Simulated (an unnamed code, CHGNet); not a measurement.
For KYO₂ (R-3m, No. 166; start mp-8409), the machine-learned potential CHGNet 0.3.0 (trained on PBE and PBE+U data) gives:

| Property | Result |
|---|---|
| lattice parameter a | 3.498 Å |
| lattice parameter c | 18.700 Å |

What does PBEsol (unnamed code, PAW) give for the same quantities?


- lattice constant a: 3.437 Å (drops by 1.7 %)
- lattice parameter c: 18.443 Å (shrinks by 1.4 %)

Changes are worked out from the printed values.

Unless a cell is named, each level is at its own relaxed cell (CHGNet 0.3.0 16.52, PBEsol 15.72 Å³/atom).

Caveats: the relaxation could not lower the start's symmetry, so the cell can be a saddle point above a distorted one (CHGNet 0.3.0, PBEsol). The unnamed code's density-functional and Hartree–Fock values are scalar-relativistic unless marked +SOC, with PAW data made under PBE.

A start named mp-… is a Materials Project structure, which can be a computed phase never made.
